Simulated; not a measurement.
**Mg2Si, response to strain**

Base system: Mg2Si (space group Fm-3m, No. 225; a = 6.3397 Å). Axes: x, y, z lie along the cube axes.

Strains are applied to the cell and any free atomic positions relax; under biaxial strain the out-of-plane vector relaxes too; under stress the whole cell relaxes.

All numbers come from r2SCAN, no spin-orbit coupling, earlier PAW set.

Notes on the quantities. pressure: mean of the normal stresses, compression positive; energy relative to the base: free energy F.

| case | smallest direct gap | pressure | band gap | energy relative to the base | gap character |
|---|---|---|---|---|---|
| base | 2.49 eV | 0.00 GPa | 0.45 eV | 0 meV/atom | indirect, Γ → X |
| biaxial strain −3.83 %, plane normal [001], relaxed out of plane | 2.36 eV | 4.17 GPa | 0.20 eV | +30 meV/atom | indirect, Γ → X |
| biaxial strain −4.44 %, plane normal [110], relaxed out of plane | – | 4.9 GPa | zero | +41 meV/atom | – |
| biaxial strain −2.74 %, plane normal [111], relaxed out of plane | 2.22 eV | 2.88 GPa | ___ | +15 meV/atom | indirect, Γ → F |
| biaxial strain −1.08 %, plane normal [111], relaxed out of plane | 2.43 eV | 1.06 GPa | 0.39 eV | +2.2 meV/atom | indirect, Γ → F |
| isotropic strain +3.99 % | 1.77 eV | -5.39 GPa | 0.56 eV | +49 meV/atom | indirect, Γ → X |
| isotropic strain +5.93 % | 1.44 eV | -7.10 GPa | 0.50 eV | +103 meV/atom | indirect, Γ → X |
| uniaxial strain ε_xx = +2.38 % | 2.28 eV | -1.29 GPa | 0.40 eV | +4.6 meV/atom | indirect, Γ → X |
| tensor shear ε_xy = +0.32 % | 2.45 eV | 0.01 GPa | ___ | +0.1 meV/atom | indirect, Γ → X |
| uniaxial stress, 5 GPa tension along x | 2.06 eV | – | 0.33 eV | +15 meV/atom | indirect, Γ → X |

Q: What belongs in the blanks?

A: 
- biaxial strain −2.74 %, plane normal [111], relaxed out of plane, band gap: 0.25 eV
- tensor shear ε_xy = +0.32 %, band gap: 0.43 eV

The mesh was chosen for an insulator and is coarse for the gapless case. Stability under load was not tested beyond the relaxation. The final runs are not spin-polarised. The zero or small gap of Mg2Si under biaxial strain −3.83 %, plane normal [001], relaxed out of plane, Mg2Si under biaxial strain −4.44 %, plane normal [110], relaxed out of plane and Mg2Si under biaxial strain −2.74 %, plane normal [111], relaxed out of plane can change with the level of theory. k-point labels follow each cell's own Brillouin zone.
